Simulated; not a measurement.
# PbI2 under a change: strain tensor (xx, yy, zz, yz, xz, xy) = (−1.49, −0.86, +0.20, +0.55, −0.41, −0.08) %

Take PbI₂ in the CdI2 type structure (space group P-3m1, No. 164; a = 4.559 Å, c = 6.973 Å) as the base. Axes: x lies along a and z along c of the hexagonal cell.

One thing is altered: strain tensor (xx, yy, zz, yz, xz, xy) = (−1.49, −0.86, +0.20, +0.55, −0.41, −0.08) %; the atoms relax in the strained cell.

Calculations: PBE-D3(BJ), PAW, 420 eV (spin-orbit coupling left out). Γ-centred 8×8×5 mesh, Fermi–Dirac width 0.05 eV.

| quantity | base | changed | shift |
|---|---|---|---|
| volume per atom | 41.84 Å³ | 40.94 Å³ | -0.90 Å³ |
| space group | P-3m1 (No. 164) | P-1 (No. 2) | – |
| shortest interatomic distance | 3.240 Å | 3.225 Å | -0.015 Å |
| energy relative to the base (free energy F) | 0 meV/atom | +1.5 meV/atom | +1.5 meV/atom |
| band gap | 2.18 eV | 2.16 eV | -0.02 eV |
| gap character | – | direct at X | – |
| electron mass | 1.0 mₑ along k, 0.23 mₑ across (at A) | 0.24 mₑ along x, 0.22 mₑ along y, 0.91 mₑ along z (at A) | – |
| largest internal atomic displacement | – | 0.033 Å | – |
| stress (xx, yy, zz, yz, xz, xy; compression positive) | – | (0.52, 0.30, 0.20, -0.12, 0.07, -0.02) GPa | – |

Cost of the whole job for the changed cell (relaxation, final SCF and bands): about 3 core-minutes (a rough figure).

With I and Pb present, leaving out spin-orbit coupling can change the band edges. Effective masses come from finite differences of ±0.01 Å⁻¹. Along k means along the line from Γ to the band edge. Whether these cells are dynamically stable was not tested. Labels are those of the standard path for the cell's own space group.
